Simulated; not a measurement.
A structure of (Sr,Ca)SnO3 alloy cell CaSn2SrO6 (perovskite start) off equilibrium:

```
CELL_PARAMETERS angstrom
      4.08236     4.03279     0.01020
     -4.09204     4.04237     0.01588
     -0.00561     0.02609     8.12396
ATOMIC_POSITIONS crystal
  Ca 0.98091 0.01456 0.99131
  Sr 0.00003 0.99840 0.50545
  Ca 0.52235 0.47638 0.01080
  Sr 0.50189 0.49557 0.49764
  Sn 0.49380 0.99923 0.24816
  Sn 0.50224 0.98992 0.75627
  Sn 0.99922 0.50426 0.24796
  Sn 0.00801 0.49516 0.75619
  O  0.56164 0.05970 0.00205
  O  0.45536 0.94817 0.50267
  O  0.94149 0.43315 0.00259
  O  0.04753 0.54493 0.50211
  O  0.18430 0.81408 0.20253
  O  0.31692 0.68079 0.80346
  O  0.77942 0.21853 0.29902
  O  0.71667 0.28144 0.71023
  O  0.29884 0.30605 0.24493
  O  0.20060 0.18659 0.75892
  O  0.69246 0.70011 0.24183
  O  0.81125 0.79673 0.76188
```

Method: PBE (plane waves to 420 eV, PAW). Spin–orbit coupling is left out. Its k-point mesh 4×4×3, Fermi–Dirac width 0.01 eV.

**Question.** What forces act on the atoms (eV/Å, in the order given), and what is the pressure?

**Answer.** 
```tsv
atom	Fx	Fy	Fz
Ca1	-0.068	0.021	0.000
Sr2	0.014	-0.005	0.082
Ca3	0.054	0.005	0.022
Sr4	-0.006	0.007	-0.089
Sn5	0.002	0.028	0.087
Sn6	0.004	0.051	-0.060
Sn7	0.000	-0.039	0.087
Sn8	-0.009	-0.037	-0.077
O9	-0.008	0.015	0.013
O10	0.000	-0.071	-0.019
O11	-0.021	-0.022	-0.008
O12	-0.020	0.070	0.023
O13	0.044	0.004	-0.026
O14	-0.059	-0.009	0.024
O15	0.113	0.003	-0.011
O16	-0.065	-0.010	-0.047
O17	-0.031	0.073	-0.059
O18	0.048	-0.038	0.061
O19	-0.024	-0.076	-0.074
O20	0.032	0.029	0.070
```

Pressure: -0.41 GPa.
